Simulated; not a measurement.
Worked example: self-consistent single point of Cl2 (Cmce, 4 atoms in the cell) in the unnamed code

Computed with PBE, PAW files (plane waves; the unnamed code).

The input file:

Unnamed-code input:
```yaml
crystal:
  lattice:
    - [3.18553800, -2.00788500, 0.00000000]
    - [3.18553800, 2.00788500, 0.00000000]
    - [0.00000000, 0.00000000, 8.19990200]
  atoms:
    - { symbol: Cl, position_ang: [3.18553800, -1.54799902, 4.95889073] }
    - { symbol: Cl, position_ang: [3.18553800, 1.54799902, 3.24101127] }
    - { symbol: Cl, position_ang: [3.18553800, -0.45988598, 0.85893973] }
    - { symbol: Cl, position_ang: [3.18553800, 0.45988598, 7.34096227] }
kpoints:
  mp_grid:
    grid: [10, 10, 4]
hamiltonian:
  xc: pbe
  pseudopotentials:
    paw: { folder: ./paw }
    kind: paw
scf:
  occupations:
    method: gaussian
    width: 0.0007 Ry
output:
  forces: true
  eigenvalues: true
  stress: true
```

Output, abridged:

```
WARN basis.ecutwfc = 420 eV, the default
WARN dft: RAYON_NUM_THREADS=1 ignored (pool sized by the plan → 1); use --threads N
Pseudopotentials: kind: paw
Pseudopotential: Cl, paw, valence charge 7
Crystal: 4 atoms, lattice volume = 104.896 Å³
Basis set: ecut = 420 eV, 2083 PW (Γ), exchange–correlation on 54×54×120 points (8 copies of the dense FFT grid, shifted against one another)
Bands: 18, of which v1, the nominal top of the filled ones, is band 14 counted from 1 (13 counted from 0)
Symmetry: 8 space group operations
Space group: Cmce (ITA 64), of the structure as read, at distance tolerance 4.7e-5 Å
k-points: 93 of 400
Initial density: superposition of atomic densities (chi_scale 0.1, normalization cell)
Initial wavefunctions: pseudopotential atomic-orbital guess
Eigensolver: davidson
Functional: x = pbe(κ = 0.804, μ = 0.2195149727645171), c = pbe(β = 0.06672455060314922)
SCF iter   1: F=—  HF=-4318.213585 eV  |F-HF|=—  |Δ(HF+E_count)|=         —  Δρ=4.91e-2  dr2=1.30e0  ethr=3.10e-3  ⟨swp⟩=7.8  Hψ=11269  notcnv=0
all-band conjugate gradients solve this SCF's bands
preconditioner: auto → Resta (q_TF=auto, 2.189 Å⁻¹)
SCF iter   2: F=—  HF=-4317.857242 eV  |F-HF|=—  |Δ(HF+E_count)|=   3.56e-1  Δρ=2.48e-2  dr2=3.44e-1  ethr=3.10e-3  ⟨swp⟩=2.0  Hψ=2615  notcnv=0
SCF iter   3: F=—  HF=-4317.756936 eV  |F-HF|=—  |Δ(HF+E_count)|=   1.00e-1  Δρ=1.93e-3  dr2=2.10e-3  ethr=1.23e-3  ⟨swp⟩=2.7  Hψ=3451  notcnv=0
SCF iter   4: F=—  HF=-4317.757887 eV  |F-HF|=—  |Δ(HF+E_count)|=   9.51e-4  Δρ=6.18e-4  dr2=3.19e-4  ethr=7.50e-6  ⟨swp⟩=2.8  Hψ=4137  notcnv=0
SCF iter   5: F=—  HF=-4317.758206 eV  |F-HF|=—  |Δ(HF+E_count)|=   3.19e-4  Δρ=1.13e-4  dr2=1.12e-5  ethr=1.14e-6  ⟨swp⟩=2.0  Hψ=3052  notcnv=0
SCF iter   6: F=—  HF=-4317.758195 eV  |F-HF|=—  |Δ(HF+E_count)|=   1.04e-5  Δρ=2.55e-5  dr2=5.69e-7  ethr=3.99e-8  ⟨swp⟩=2.1  Hψ=2723  notcnv=0
SCF iter   7: F=-4317.758196 eV  HF=-4317.758196 eV  |F-HF|=1.05e-8  |Δ(HF+E_count)|=   6.16e-7  Δρ=8.07e-6  dr2=5.56e-8  ethr=3.57e-10  ⟨swp⟩=7.6  Hψ=8871  notcnv=0
SCF 1 converged in 7 iterations: F = -4317.758196 eV  dr2 = 5.56e-8
SCF converged after 7 iterations
Free energy (F): -4317.758196 eV
Harris-Foulkes:  -4317.758196 eV  (|F-HF|=1.05e-8)
Internal energy: -4317.758196 eV  (E = F + TS)
E sigma→0 (E₀):  -4317.758196 eV
Fermi energy:    2.811478 eV
--- Per-component energies (eV) ---
  E_band       = -129.418715
  E_kinetic    = 610.531202
  E_local      = -1042.734163  (includes V_loc(G=0)·N_el)
  E_nonlocal   = 125.809131
  E_hartree    = 325.675794
  E_xc         = -428.076558
  E_vxc        = -463.435868  (∫ρ·V_xc dr)
  E_paw        = -2635.750946  (= ΣΔE_a)
  E_vpaw       = -10.939354  (= ΣTr[D̂ρ^β])
  E_aug_tail   = 0.000418  (compensation charges beyond the density's cutoff)
  E_ewald      = -1273.213074
  E_smearing   = -0.000000  (= −TS)
  E_closure    = -0.000000  (closes the sum)
  Σ components = -4317.758196   (vs F -4317.758196, Δ=0.00e0)
--- Forces (eV/Å), atoms counted from 1 ---
  atom   1  Cl     0.00000000     0.70132321     1.29040734
  atom   2  Cl    -0.00000000    -0.70132321    -1.29040734
  atom   3  Cl    -0.00000000    -0.70132321     1.29040734
  atom   4  Cl     0.00000000     0.70132321    -1.29040734
  max |Σ_I F_I| component: 6.66e-16 eV/Å
--- Stress (GPa, compression-positive) ---
        1.746900       0.000000       0.000000
        0.000000       3.649581       0.000000
        0.000000       0.000000       8.300685
  P = ⅓ Tr σ = 4.5657 GPa (45.657 kbar)
  The stress holds the Pulay correction. Without it, at fixed plane waves, as pw.x and ABINIT print it: P = 4.5600 GPa
--- Band table (eV; the first three rows and the last of 93) ---
  k-point 0: bands = ["-15.9193", "-15.6501", "-11.4699", "-10.5554", "-4.6037", "-3.1217", "-1.4415", "-1.3327", "-1.1705", "-1.0596", "0.6324", "1.1512", "1.4128", "1.5535", "4.0695", "5.1445", "8.2501", "8.2962"]
  k-point 1: bands = ["-15.8836", "-15.6938", "-11.3438", "-10.7003", "-4.4014", "-3.3768", "-1.3762", "-1.2560", "-1.1550", "-1.0766", "0.6324", "1.0258", "1.4343", "1.5337", "4.2017", "4.9455", "8.4116", "8.4623"]
  k-point 2: bands = ["-15.7926", "-15.7926", "-11.0313", "-11.0313", "-3.9097", "-3.9097", "-1.2535", "-1.2535", "-1.1165", "-1.1165", "0.7696", "0.7696", "1.4848", "1.4848", "4.5429", "4.5429", "8.6058", "8.6058"]
  k-point 92: bands = ["-15.5813", "-15.5813", "-10.8661", "-10.8661", "-3.8239", "-3.8239", "-2.7381", "-2.7381", "-1.5665", "-1.5665", "0.6450", "0.6450", "0.6539", "0.6539", "4.5010", "4.5010", "10.1789", "10.1789"]
```

The run converged in 7 iterations.

The starting cell comes from a database of computed structures (which also holds hypothetical and non-ambient phases and stackings), without a prior relaxation at this level. Its lattice was rescaled by a random factor within 2.5 % of one. With a pressure of about 5 GPa the cell is away from its equilibrium volume at this level. Forces in this geometry exceed 1 eV/Å. The unnamed code's pressure includes its estimate of the finite-basis (Pulay) stress.
